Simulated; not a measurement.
Worked calculations on one periodic cell of amorphous silicon oxynitride (Si₂₈O₁₄N₂₈): Si28O14N28, 70 atoms, volume 936.9 Å³, made by a melt-quench on the CHGNet potential and relaxed with DFT. Calculation: PBE, scalar-relativistic without spin-orbit coupling (plane waves to 420 eV, PAW). Sampling: a 2×2×2 Γ-centred mesh; Fermi-Dirac width 0.02 eV; no spin polarisation. The cell is small and was quenched far faster than a real film, so it is one sample of the glass.

### Question
What are its mass density and number density?

### Answer
Mass: 28 × 28.085 + 14 × 15.999 + 28 × 14.007 = 1402.6 u. With 1 u/Å³ = 1.66054 g/cm³ the density is 1402.6 × 1.66054 / 936.9 = 2.49 g/cm³; the number density is 70 / 936.9 = 0.0747 atoms/Å³.

### Question
Count formal charges (Si +4, O -2, N -3). What does the count lead one to expect at the Fermi level, and what does the calculation give?

### Answer
28 × (+4) + 14 × (-2) + 28 × (-3) = 0. The charges balance, so the anion-derived valence states can be full and a gap can open. The calculation finds a gap of 1.90 eV between the highest filled and lowest empty level on this mesh. The cell has 0 cation-cation bonds.

Cut-offs for bonds: Si-Si 2.60 Å, Si-O 2.08 Å, Si-N 2.28 Å, O-O 1.58 Å, O-N 1.64 Å, N-N 1.70 Å. Two cations that share two anions don't count as bonded, nor two that share one unless they lie closer than Si-Si 2.38 Å. Counted neighbours: Si: 2 with 3, 25 with 4, 1 with 5; O: 13 with 2, 1 with 3; N: 2 with 2, 26 with 3.

### Question
Set the mean coordination against the 8 − N rule, and count mechanical constraints (r/2 for stretching, 2r − 3 for bending at each atom with r ≥ 2) against the 3 degrees of freedom.

### Answer
The rule gives (28 × 4 + 14 × 2 + 28 × 3)/70 = 3.20; the cell has 222/70 = 3.17. Summing the constraints over the counted atoms gives 345.0/70 = 4.93 per atom, so by this count the network is rigid and over-constrained. The count takes every angle as intact, which overstates rigidity where angles are soft (at bridging oxygen, at over-coordinated atoms).

Four energies for an added electron at PBE on the zone centre alone (charged cells in a uniform background, spin-polarised): neutral at the neutral geometry -36549.472 eV; charged at the neutral geometry -36542.441 eV; charged and relaxed -36543.485 eV; neutral at the charged geometry -36548.530 eV.

### Question
Find the two relaxation energies and their sum, the reorganisation energy.

### Answer
On charging: -36542.441 − (-36543.485) = 1.04 eV. On discharging: -36548.530 − (-36549.472) = 0.94 eV. The sum is 1.99 eV. Each difference is between equal charges, so the background's constant drops out. The carrier's level spreads over 4 atoms' worth; a large sum goes with a carrier that has localised and pulled its neighbours along.

Four energies for a hole at PBE on the zone centre alone (charged cells in a uniform background, spin-polarised): neutral at the neutral geometry -36549.472 eV; charged at the neutral geometry -36554.274 eV; charged and relaxed -36554.673 eV; neutral at the charged geometry -36548.924 eV.

### Question
Find the two relaxation energies and their sum, the reorganisation energy.

### Answer
On charging: -36554.274 − (-36554.673) = 0.40 eV. On discharging: -36548.924 − (-36549.472) = 0.55 eV. The sum is 0.95 eV. Each difference is between equal charges, so the background's constant drops out. The carrier's level spreads over 4 atoms' worth; a large sum goes with a carrier that has localised and pulled its neighbours along.
